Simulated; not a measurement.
The parent structure is HgTe in the zinc blende structure (space group F-43m, No. 216; a = 6.651 Å).

Structures relaxed with the program, PBE, PAW, cutoff 420 eV, no SOC, earlier PAW set.

Base:

Simulated powder pattern, Cu Kα1, λ = 1.54056 Å (kinematic, ideal powder, no thermal factors, no anomalous dispersion; the 8 strongest lines at most, above 2 %, up to 2θ = 90°):

| 2θ (°) | I/Imax (%) | hkl |
|---|---|---|
| 23.14 | 100 | (111) |
| 38.24 | 78 | (220) |
| 45.18 | 52 | (311) |
| 55.20 | 14 | (400) |
| 60.64 | 22 | (331) |
| 69.14 | 28 | (422) |
| 74.00 | 16 | (511) |
| 86.50 | 17 | (531) |

It is then changed as follows: every lattice vector is shortened by 4.07 %, atoms relaxed at fixed cell.

**Question.** Predict the new powder pattern.

**Answer.** 
Simulated powder pattern, Cu Kα1, λ = 1.54056 Å (kinematic, ideal powder, no thermal factors, no anomalous dispersion; the 8 strongest lines at most, above 2 %, up to 2θ = 90°):

| 2θ (°) | I/Imax (%) | hkl |
|---|---|---|
| 24.14 | 100 | (111) |
| 39.93 | 77 | (220) |
| 47.21 | 51 | (311) |
| 57.75 | 13 | (400) |
| 63.51 | 21 | (331) |
| 72.52 | 27 | (422) |
| 77.71 | 16 | (511) |
| 86.15 | 8.9 | (440) |

The indices refer to the base's conventional cell; one index is shown for lines that coincide.

The cells carry an imposed strain or load. Whether these cells are dynamically stable was not tested. The final runs are not spin-polarised.
